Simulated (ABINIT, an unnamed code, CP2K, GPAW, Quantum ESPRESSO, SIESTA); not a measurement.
**ScGe2 (Cmcm, 6 atoms in the cell) computed with different codes at matched settings**

Self-consistent single point.

```yaml
crystal:
  lattice:
    - [1.92894, -7.54614, 0.00000]
    - [1.92894, 7.54614, 0.00000]
    - [0.00000, 0.00000, 3.79182]
  atoms:
    - { symbol: Sc, position: [0.89685, 0.10315, 0.75000] }
    - { symbol: Sc, position: [0.10315, 0.89685, 0.25000] }
    - { symbol: Ge, position: [0.55544, 0.44456, 0.75000] }
    - { symbol: Ge, position: [0.44456, 0.55544, 0.25000] }
    - { symbol: Ge, position: [0.25212, 0.74788, 0.75000] }
    - { symbol: Ge, position: [0.74788, 0.25212, 0.25000] }
```

All programs got the same cell, k-point mesh and kind of occupations (in the unnamed code's words: kpoints.mp_grid.grid = 4 4 4; scf.occupations.method = gaussian; scf.occupations.width = 0.136 eV); potentials, basis and cutoffs are each program's usual ones.

```json
[
 {"code": "ABINIT", "model": "LDA (PW92), PAW (JTH v2.0 LDA PAW)", "pressure (GPa)": "-4.65", "largest force (eV/Å)": "0.185", "k-points": "21", "cutoff": "30 Ha"},
 {"code": "GPAW", "model": "LDA (Perdew-Wang 92), GPAW PAW datasets LDA (gpaw-data 1.0.1)", "pressure (GPa)": "-4.76", "largest force (eV/Å)": "0.233", "k-points": "21", "cutoff": "850 eV"},
 {"code": "unnamed code", "model": "LDA (PW92), PAW files made with PBE", "pressure (GPa)": "-4.86", "largest force (eV/Å)": "0.169", "k-points": "21", "cutoff": "420 eV"},
 {"code": "SIESTA", "model": "LDA PW92, numerical atomic orbitals DZP, PseudoDojo LDA standard norm-conserving potentials (rewritten from UPF to PSML)", "pressure (GPa)": "-3.95", "largest force (eV/Å)": "0.628", "k-points": "44", "cutoff": "grid 350 Ry"},
 {"code": "CP2K", "model": "LDA (Pade form), GPW, DZVP-MOLOPT-SR-GTH basis, GTH-PADE potentials (GTH_POTENTIALS)", "pressure (GPa)": "-4.70", "largest force (eV/Å)": "0.153", "k-points": "36", "cutoff": "grid 600 Ry"},
 {"code": "Quantum ESPRESSO", "model": "LDA (PW92), PseudoDojo standard norm-conserving (LDA) pseudopotentials", "pressure (GPa)": "-4.85", "largest force (eV/Å)": "0.176", "k-points": "21", "cutoff": "80 Ry"}
]
```

Size of the force on each atom (eV/Å): Sizes of forces hide their directions.

```csv
code,Sc1,Sc2,Ge3,Ge4,Ge5,Ge6
ABINIT,0.011,0.011,0.185,0.185,0.053,0.053
GPAW,0.007,0.007,0.233,0.233,0.047,0.047
unnamed code,0.013,0.013,0.169,0.169,0.051,0.051
SIESTA,0.013,0.013,0.628,0.628,0.067,0.067
CP2K,0.009,0.009,0.153,0.153,0.054,0.054
Quantum ESPRESSO,0.011,0.011,0.176,0.176,0.053,0.053
```

The spread over the programs that give each value: pressure within 0.91 GPa; largest force within 0.475 eV/Å.

The starting cell comes from a database of computed structures (which also holds hypothetical and non-ambient phases and stackings), without a prior relaxation at this level. On the unnamed code's run: In the base run, with a pressure of about -5 GPa the cell is away from its equilibrium volume at this level. Without a gap this mesh is coarse (it stands for a supercell whose shortest vector is 15 Å).

Question: Why do the programs differ, and what cannot be compared?

Answer: Differences of this kind can come from the potentials, where these differ, and from what each basis and cutoff leave unconverged. The valence holds different numbers of electrons (ABINIT 78, GPAW 38, the unnamed code 78, SIESTA 78, CP2K 38, Quantum ESPRESSO 78). The zero of total energies and Fermi levels follows the potentials and each program's conventions, so they are not compared here. SIESTA and CP2K use small atom-centred bases, whose incompleteness enters pressures, forces and empty levels differently from a plane-wave cutoff. The unnamed code's pressure is given at a fixed set of plane waves, as the other plane-wave codes print theirs. The programs reduce the same mesh by symmetry to different extents, which changes the work and not the result. In the largest force, only SIESTA stands out, with 0.628 eV/Å against 0.169 to 0.233 eV/Å in the plane-wave programs.

The shared mesh is coarse (it stands for a supercell whose shortest vector is 15 Å), so the values are not converged in it.

Left out of this page: Elk (not drawn, or without a comparable value); FLEUR (with a known weakness of the program).

Keys are those of the unnamed code.
